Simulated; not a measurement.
Functionals compared on a slab of composition GeH (8 atoms a cell), a constructed model, named by its composition alone, at the in-plane lattice given, in the program (plane waves, PAW). The structure was relaxed with PBE; the other rows are single points on it. Cutoff 420 eV (500 eV for r2SCAN). All three used the mesh 6x6x1.

End structure:

```xyz
8
Lattice="4.0600 0.0000 0.0000 2.0300 3.5161 0.0000 0.0000 0.0000 27.0000" Properties=species:S:1:pos:R:3 pbc="T T T"
Ge     0.0000     0.0000     9.5761
Ge     2.0300     1.1720    10.3132
H      0.0000     0.0000     8.0238
H      2.0300     1.1720    11.8658
Ge     0.0000     0.0000    15.5868
Ge     2.0300     1.1720    16.3239
H      0.0000     0.0000    14.0342
H      2.0300     1.1720    17.8762
```

Set-up: 8 atoms; mesh 6x6x1; 0.025 eV smearing; dipole correction on; all atoms relaxed; held to the start's symmetry, so lower structures may exist; no spin, no spin-orbit, no U. These notes are the PBE run's.

```
functional  gap of the slab on its k-mesh (eV)  highest filled level below the top vacuum level (eV)  rough cost of the single point
----------  ----------------------------------  ----------------------------------------------------  ------------------------------
PBE                                       0.98                                                  4.92                               –
r2SCAN                                    1.30                                                  5.10  around 18 core-seconds (rough)
HSE06                                     1.72                                                  5.30          roughly 5 core-minutes
```

The program is a code for electronic structure.
